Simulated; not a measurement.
**Effect of isotropic strain −0.35 % on MnSi**

Start from MnSi (space group P2_13, No. 198; a = 4.5603 Å; ferromagnetic).

Modification: an isotropic linear strain of −0.35 %, atoms relaxed at fixed cell.

Level of theory: r2SCAN, scalar-relativistic without spin-orbit coupling, earlier PAW set. Settings: 10×10×10 k-points, 0.05 eV Fermi–Dirac smearing.

| quantity | base | changed | shift |
|---|---|---|---|
| volume per atom | 11.85 Å³ | 11.73 Å³ | -0.12 Å³ |
| space group | P2_13 (No. 198) | P2_13 (No. 198) | – |
| shortest interatomic distance | 2.321 Å | 2.314 Å | -0.007 Å |
| pressure | 0.0 GPa | 2.0 GPa | +2.0 GPa |
| band gap | zero | zero | – |
| magnetic state | ferromagnetic | ferromagnetic | – |
| largest site moment | 2.19 μB | 2.17 μB | -0.02 μB |

The magnetic state is the one reached from the starting moments; the real material's order can differ, and small cells can't hold many antiferromagnetic ones. Stability against distortions was not tested.
